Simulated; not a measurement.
Start of a relaxation of rock-salt NbN (1 1 1) on wurtzite GaN (0 0 1) (film strained to the substrate, started from cuts of the bulks and a machine-learned relaxation; slabs Ga6N6 and N4Nb4, which can lie off the formulas), prepared with a machine-learned potential:

```xyz
20
Lattice="3.2185 0.0000 -0.0194 1.6092 2.7873 -0.0220 -0.9667 -0.5833 26.2464" Properties=species:S:1:pos:R:3 pbc="T T T"
Ga     2.8412     1.8809     1.6187
Ga     1.3165     0.9643     4.2528
N      2.9147     1.8893     3.5796
N      1.2122     0.9413     1.0118
Ga     2.9767     1.9049     6.8464
Ga     1.3801     0.9836     9.4615
N      2.9867     1.9107     8.8053
N      1.3616     0.9737     6.1997
Ga     2.9697     1.9298    12.0490
Ga     1.3372     1.0052    14.6736
N      2.9475     1.9322    14.0171
N      1.3611     0.9976    11.4304
N      1.3163     1.0088    16.6146
N      2.9071     1.9554    18.9503
N      2.9272     0.1394    21.4393
N      1.4116     1.0939    23.9516
Nb     2.9894     0.0457    17.7345
Nb     1.2173     1.0541    20.1932
Nb     3.0195     2.0069    22.6579
Nb     3.0492     0.1716    24.9873
```

The numbers are results of PBE (plane waves to 420 eV, PAW), not measurements. No spin–orbit coupling; the runs are not spin-polarised. Its k-point mesh 11×11×1, Fermi–Dirac width 0.05 eV.

Held fixed: cell quantities a, b, gamma; free forces relaxed under 0.04 eV/Å.

Task: What does it relax into, and how much energy is released?

Result: The energy falls by 0.444 eV, and the end has space group Cm.

```xyz
20
Lattice="3.2182 -0.0002 -0.0483 1.6090 2.7871 -0.0484 -1.2022 -0.6952 26.2806" Properties=species:S:1:pos:R:3 pbc="T T T"
Ga     2.6513     1.7785     1.5523
Ga     1.0831     0.8730     4.2143
N      2.6823     1.7963     3.5331
N      1.0321     0.8436     0.9222
Ga     2.7327     1.8254     6.8039
Ga     1.1644     0.9198     9.4580
N      2.7635     1.8431     8.7755
N      1.1138     0.8907     6.1862
Ga     2.8141     1.8722    12.0479
Ga     1.2455     0.9665    14.6964
N      2.8448     1.8898    14.0194
N      1.1951     0.9375    11.4294
N      1.2770     0.9840    16.6522
N      2.9212     1.9333    18.9352
N      2.9598     0.0972    21.4590
N      1.3893     1.0485    23.9969
Nb     2.9028     0.0644    17.7299
Nb     1.3288     1.0143    20.0815
Nb     2.9788     1.9664    22.6952
Nb     3.0141     0.1286    25.0099
```
